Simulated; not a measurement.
The structure below was relaxed with PBEsol, no spin-orbit coupling.

Space group I4₁/amd, origin choice 1 (No. 141); a = b = 4.0482 Å, c = 8.3702 Å, α = β = γ = 90.00°

```csv
atom,site,symmetry,x,y,z
Nb,4b,-4m2,0.0000,0.0000,0.5000
Au,4a,-4m2,0.0000,0.0000,0.0000
```

Q: Write out a cell with all atoms.

A: 
```cif
data_Au4Nb4
_chemical_formula_sum 'Nb4 Au4'
_space_group_name_H-M_alt 'P 1'
_space_group_IT_number 1
_cell_length_a 4.04820
_cell_length_b 4.04820
_cell_length_c 8.37021
_cell_angle_alpha 90.000
_cell_angle_beta 90.000
_cell_angle_gamma 90.000
loop_
_space_group_symop_operation_xyz
  'x, y, z'
loop_
_atom_site_label
_atom_site_type_symbol
_atom_site_fract_x
_atom_site_fract_y
_atom_site_fract_z
_atom_site_occupancy
Nb1 Nb 0.50000 0.50000 0.00000 1
Nb2 Nb 0.50000 0.00000 0.25000 1
Au1 Au 0.00000 0.00000 0.00000 1
Au2 Au 0.00000 0.50000 0.25000 1
Nb3 Nb 0.00000 0.00000 0.50000 1
Nb4 Nb 0.00000 0.50000 0.75000 1
Au3 Au 0.50000 0.50000 0.50000 1
Au4 Au 0.50000 0.00000 0.75000 1
```
This is the conventional cell.

Swap products start from the parent's structure and symmetry; they can be hypothetical, and stability was not tested.
